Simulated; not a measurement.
Start of a relaxation of (ZnSe)3/(ZnTe)5 zinc blende (001) superlattice on ZnSe:

```xyz
16
Lattice="4.0540 0.0000 0.0000 0.0000 4.0540 0.0000 0.0000 0.0000 24.7961" Properties=species:S:1:pos:R:3 pbc="T T T"
Zn     0.0000     0.0000     0.0000
Se     2.0270     0.0000     1.4330
Zn     2.0270     2.0270     2.8661
Se     0.0000     2.0270     4.2991
Zn     0.0000     0.0000     5.7322
Se     2.0270     0.0000     7.1652
Zn     2.0270     2.0270     8.5982
Te     0.0000     2.0270    10.2180
Zn     0.0000     0.0000    11.8378
Te     2.0270     0.0000    13.4576
Zn     2.0270     2.0270    15.0774
Te     0.0000     2.0270    16.6972
Zn     0.0000     0.0000    18.3170
Te     2.0270     0.0000    19.9367
Zn     2.0270     2.0270    21.5565
Te     0.0000     2.0270    23.1763
```

All values below come from PBE (plane waves to 420 eV, PAW). No spin–orbit coupling. Its k-point mesh 6×6×1, Fermi–Dirac width 0.01 eV.

Held fixed: cell quantities a, b, angles; free forces relaxed under 0.02 eV/Å.

Question: What does it relax into, and how much energy is released?

Answer: The energy falls by 0.044 eV, and the end has space group P-4m2, which the start had and the run cannot lower.

```xyz
16
Lattice="4.0540 0.0000 0.0000 0.0000 4.0540 0.0000 0.0000 0.0000 25.1965" Properties=species:S:1:pos:R:3 pbc="T T T"
Zn     0.0000     0.0000     0.0631
Se     2.0270     0.0000     1.5003
Zn     2.0270     2.0270     2.9359
Se     0.0000     2.0270     4.3685
Zn     0.0000     0.0000     5.8011
Se     2.0270     0.0000     7.2368
Zn     2.0270     2.0270     8.6740
Te     0.0000     2.0270    10.3345
Zn     0.0000     0.0000    11.9898
Te     2.0270     0.0000    13.6486
Zn     2.0270     2.0270    15.3075
Te     0.0000     2.0270    16.9668
Zn     0.0000     0.0000    18.6260
Te     2.0270     0.0000    20.2850
Zn     2.0270     2.0270    21.9438
Te     0.0000     2.0270    23.5991
```
